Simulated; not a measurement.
A run: FeS2 with a change (isotropic strain −2.59 %); DFT with r2SCAN, PAW potentials and a 500 eV plane-wave cutoff, without spin-orbit coupling.

Input:

Input:
```yaml
crystal:
  lattice:
    - [5.2629174858, 0, 0]
    - [0, 5.2629174858, 0]
    - [0, 0, 5.2629174858]
  atoms:
    - { symbol: Fe, position: [0, 0, 0] }
    - { symbol: Fe, position: [0.5, 0.5, 0] }
    - { symbol: Fe, position: [0, 0.5, 0.5] }
    - { symbol: Fe, position: [0.5, 0, 0.5] }
    - { symbol: S, position: [0.3850037609, 0.3850037609, 0.3850037609] }
    - { symbol: S, position: [0.8850037609, 0.1149962391, 0.6149962391] }
    - { symbol: S, position: [0.6149962391, 0.8850037609, 0.1149962391] }
    - { symbol: S, position: [0.1149962391, 0.6149962391, 0.8850037609] }
    - { symbol: S, position: [0.6149962391, 0.6149962391, 0.6149962391] }
    - { symbol: S, position: [0.1149962391, 0.8850037609, 0.3850037609] }
    - { symbol: S, position: [0.3850037609, 0.1149962391, 0.8850037609] }
    - { symbol: S, position: [0.8850037609, 0.3850037609, 0.1149962391] }
basis: { ecutwfc: 500, ecutrho_ratio: 4, xc_grid: 4, fft_grid_basis: typed }
kpoints: { mp_grid: { grid: [5, 5, 5] } }
hamiltonian:
  xc: r2scan
  dispersion: none
  pseudopotentials: { kind: paw }
scf: { occupations: { method: fermi_dirac, width: 0.05 }, convergence: { dr2_threshold: 0.0000000012 } }
relax: { f_tol: 0.005, max_steps: 50 }
output: { forces: true, stress: true }
checkpoint: { write: state.ck, write_every: 1000 }
```

Output (explanatory and most iteration lines left out):

```
Relaxation: its limit of steps is 50 (relax.max_steps)
Pseudopotential: Fe, paw, valence charge 16
Pseudopotential: S, paw, valence charge 6
Crystal: 12 atoms, lattice volume = 145.774 Å³
Basis set: ecut = 500 eV, 3743 PW (Γ), exchange–correlation on 160×160×160 points (64 copies of the dense FFT grid, shifted against one another)
Bands: 68, of which v1, the nominal top of the filled ones, is band 56 counted from 1 (55 counted from 0)
Symmetry: 24 space group operations
Space group: Pa-3 (ITA 205), of the structure as read, at distance tolerance 5.3e-5 Å
k-points: 11 of 125
Functional: x = r2scan, c = r2scan; τ floored in thin density (d = 2e-4 eV/Å³)
SCF iter   1: F=—  HF=-25195.061533 eV  |F-HF|=—  |Δ(HF+E_count)|=         —  Δρ=1.29e-2  dr2=1.84e-1  dr2_τ=4.68e-1  ethr=1.77e-3  ⟨swp⟩=7.5  Hψ=3145  notcnv=0  defer=2
SCF iter   2: F=—  HF=-25195.653990 eV  |F-HF|=—  |Δ(HF+E_count)|=   5.92e-1  Δρ=9.16e-3  dr2=6.15e-2  dr2_τ=4.08e-3  ethr=1.64e-4  ⟨swp⟩=2.0  Hψ=1379  notcnv=0  defer=62
SCF 1 converged in 11 iterations: F = -25195.657467 eV  dr2 = 4.24e-11
relax step   1: F+E_penalty+E_count = -25195.65746708 eV  Δ(F+E_penalty+E_count) = +0.000e0 eV  max|allowed force component| = 1.404e-1 eV/Å  Δτ_max = 0.0000 Å  (11 SCF iters, accepted)
Crystal: 12 atoms, lattice volume = 145.774 Å³
SCF iter   1: F=—  HF=-25195.664331 eV  |F-HF|=—  |Δ(HF+E_count)|=         —  Δρ=9.68e-4  dr2=5.87e-4  dr2_τ=9.82e-4  ethr=5.14e-7  ⟨swp⟩=2.1  Hψ=2285  notcnv=0  defer=62
SCF iter   2: F=—  HF=-25195.665001 eV  |F-HF|=—  |Δ(HF+E_count)|=   6.70e-4  Δρ=8.36e-4  dr2=6.94e-4  dr2_τ=1.39e-5  ethr=5.14e-7  ⟨swp⟩=2.0  Hψ=1126  notcnv=0  defer=62
SCF 2 converged in 8 iterations: F = -25195.664986 eV  dr2 = 1.77e-10
relax step   2: F+E_penalty+E_count = -25195.66498644 eV  Δ(F+E_penalty+E_count) = -7.519e-3 eV  max|allowed force component| = 6.816e-2 eV/Å  Δτ_max = 0.0052 Å  (8 SCF iters, accepted)
Crystal: 12 atoms, lattice volume = 145.774 Å³
SCF iter   1: F=—  HF=-25195.666586 eV  |F-HF|=—  |Δ(HF+E_count)|=         —  Δρ=1.08e-3  dr2=7.48e-4  dr2_τ=1.19e-3  ethr=6.44e-6  ⟨swp⟩=2.5  Hψ=1472  notcnv=0  defer=68
SCF iter   2: F=—  HF=-25195.667401 eV  |F-HF|=—  |Δ(HF+E_count)|=   8.16e-4  Δρ=9.42e-4  dr2=8.82e-4  dr2_τ=1.75e-5  ethr=6.68e-7  ⟨swp⟩=2.0  Hψ=1300  notcnv=0  defer=68
SCF 3 converged in 8 iterations: F = -25195.667369 eV  dr2 = 2.86e-10
relax step   3: F+E_penalty+E_count = -25195.66736852 eV  Δ(F+E_penalty+E_count) = -2.382e-3 eV  max|allowed force component| = 8.061e-3 eV/Å  Δτ_max = 0.0058 Å  (8 SCF iters, accepted)
Crystal: 12 atoms, lattice volume = 145.774 Å³
SCF iter   1: F=—  HF=-25195.667405 eV  |F-HF|=—  |Δ(HF+E_count)|=         —  Δρ=1.16e-4  dr2=8.78e-6  dr2_τ=1.33e-5  ethr=7.50e-8  ⟨swp⟩=2.0  Hψ=1398  notcnv=0  defer=68
SCF iter   2: F=—  HF=-25195.667404 eV  |F-HF|=—  |Δ(HF+E_count)|=   1.46e-6  Δρ=1.03e-4  dr2=1.06e-5  dr2_τ=2.08e-7  ethr=7.84e-9  ⟨swp⟩=2.0  Hψ=1295  notcnv=0  defer=68
SCF 4 converged in 6 iterations: F = -25195.667404 eV  dr2 = 3.09e-10
relax step   4: F+E_penalty+E_count = -25195.66740351 eV  Δ(F+E_penalty+E_count) = -3.499e-5 eV  max|allowed force component| = 1.732e-4 eV/Å  Δτ_max = 0.0006 Å  (6 SCF iters, accepted)
Crystal: 12 atoms, lattice volume = 145.774 Å³
SCF iter   1: F=—  HF=-25195.667404 eV  |F-HF|=—  |Δ(HF+E_count)|=         —  Δρ=5.40e-7  dr2=3.08e-10  dr2_τ=4.59e-12  ethr=1.00e-12  ⟨swp⟩=2.5  Hψ=2814  notcnv=0  defer=66
SCF iter   2: F=-25195.667404 eV  HF=-25195.667404 eV  |F-HF|=1.42e-10  |Δ(HF+E_count)|=  7.64e-11  Δρ=4.75e-7  dr2=2.54e-10  dr2_τ=4.82e-12  ethr=1.00e-12  ⟨swp⟩=4.0  Hψ=2140  notcnv=0
SCF 5 converged in 2 iterations: F = -25195.667404 eV  dr2 = 2.54e-10
SCF converged after 2 iterations
Free energy (F): -25195.667404 eV
[...]
E sigma→0 (E₀):  -25195.667377 eV
Entropy (-TS):   -0.000054 eV (-0.004 meV/atom)
Fermi energy:    14.499509 eV
--- Forces (eV/Å), atoms counted from 1 ---
  atom   1  Fe     0.00000000    -0.00000000     0.00000000
  atom   2  Fe     0.00000000    -0.00000000     0.00000000
  atom   3  Fe     0.00000000    -0.00000000     0.00000000
  atom   4  Fe     0.00000000    -0.00000000     0.00000000
  atom   5  S      0.00017180     0.00017180     0.00017180
  atom   6  S      0.00017180    -0.00017180    -0.00017180
  atom   7  S     -0.00017180     0.00017180    -0.00017180
  atom   8  S     -0.00017180    -0.00017180     0.00017180
  atom   9  S     -0.00017180    -0.00017180    -0.00017180
  atom  10  S     -0.00017180     0.00017180     0.00017180
  atom  11  S      0.00017180    -0.00017180     0.00017180
  atom  12  S      0.00017180     0.00017180    -0.00017180
--- Stress (GPa, compression-positive) ---
       14.814173       0.000000       0.000000
        0.000000      14.814173       0.000000
        0.000000       0.000000      14.814173
  P = ⅓ Tr σ = 14.8142 GPa (148.142 kbar)
--- Relaxed structure (4 steps of the walk, 4 accepted, 0 SCFs on fresh bases) ---
  atoms:
    - { symbol: Fe, position: [7.725293352575916e-21, 1.6010023963758486e-35, -1.3733854849023895e-20] }
    - { symbol: Fe, position: [0.5, 0.5, -1.3733854849023895e-20] }
    - { symbol: Fe, position: [7.725293352575925e-21, 0.5, 0.5] }
    - { symbol: Fe, position: [0.5, 1.6010023963758486e-35, 0.5] }
    - { symbol: S, position: [0.38386405627038067, 0.38386405627038067, 0.38386405627038067] }
    - { symbol: S, position: [0.8838640562703806, 0.1161359437296192, 0.6161359437296192] }
    - { symbol: S, position: [0.6161359437296192, 0.8838640562703806, 0.1161359437296192] }
    - { symbol: S, position: [0.1161359437296192, 0.6161359437296192, 0.8838640562703806] }
    - { symbol: S, position: [0.6161359437296192, 0.6161359437296192, 0.6161359437296192] }
    - { symbol: S, position: [0.1161359437296192, 0.8838640562703806, 0.38386405627038067] }
    - { symbol: S, position: [0.38386405627038067, 0.1161359437296192, 0.8838640562703806] }
    - { symbol: S, position: [0.8838640562703806, 0.38386405627038067, 0.1161359437296192] }
```

Stability against distortions was not tested. All final runs are without spin polarisation. The cell was made from FeS2 (space group Pa-3, No. 205; non-magnetic) by this change: isotropic strain −2.59 %.
